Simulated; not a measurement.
```
CELL_PARAMETERS angstrom
      3.74059     0.00000     0.00000
     -1.87030     3.23945     0.00000
      0.00000     0.00000    33.59601
ATOMIC_POSITIONS crystal
  Na 0.00000 0.00000 0.00000
  Na 0.33333 0.66667 0.09091
  Na 0.00000 0.00000 0.18182
  Na 0.33333 0.66667 0.27273
  Na 0.00000 0.00000 0.36364
  Na 0.33333 0.66667 0.45455
  Na 0.00000 0.00000 0.54545
  Na 0.33333 0.66667 0.63636
  Na 0.00000 0.00000 0.72727
  Na 0.33333 0.66667 0.81818
  Na 0.66667 0.33333 0.90909
```

All values below come from PBE (plane waves to 420 eV, PAW). Spin–orbit coupling is left out. Its k-point mesh 27×27×4, Fermi–Dirac width 0.1 eV.

This stack holds a planar fault. Which, and at what energy?

1 × E fault in 2H of Na (in a parent form that need not be the stable one), layers chhhhhhhhcc; about 0 mJ/m² each.
